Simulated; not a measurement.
An H-capped BAs nanowire along [111], 14 atoms a period besides the caps, relaxed period 8.335 Å, atoms relaxed at each strain.

```
strain  energy (meV a period)  axial force (nN)
------  ---------------------  ----------------
-0.015                  +21.8             -0.56
+0.015                  +20.7             +0.53
```

The numbers are results of PBE (plane waves to 420 eV, PAW), not measurements. Mesh 1×1×4. No spin polarisation. One-dimensional cell, images about 11 Å apart. An idealised model, cut from the bulk lattice. Only distortions within the start's symmetry and period were free. Values not marked SOC lack spin–orbit coupling. Buckling under compression is shut out by symmetry and the short period. Energies are free energies at a Fermi–Dirac width of 0.02 eV, from the unstrained cell.

Largest distance between nuclei across the axis 6.4 Å.

Task: Work out the axial stiffness dF/dε in two ways, and what it means for a modulus.

Result: From the forces: (+0.53 − (-0.56))/0.030 = 36.3 nN. From the energies: (E₊ + E₋)/(ε² c) = 0.0425 eV/(0.015² × 8.335 Å) = 22.66 eV/Å = 36.3 nN. The two agree to within 1 %. A modulus needs an area, which is a convention at this size: a disc as wide as the nuclei (6.4 Å) gives 113 GPa, one 2.5 Å wider 58 GPa.
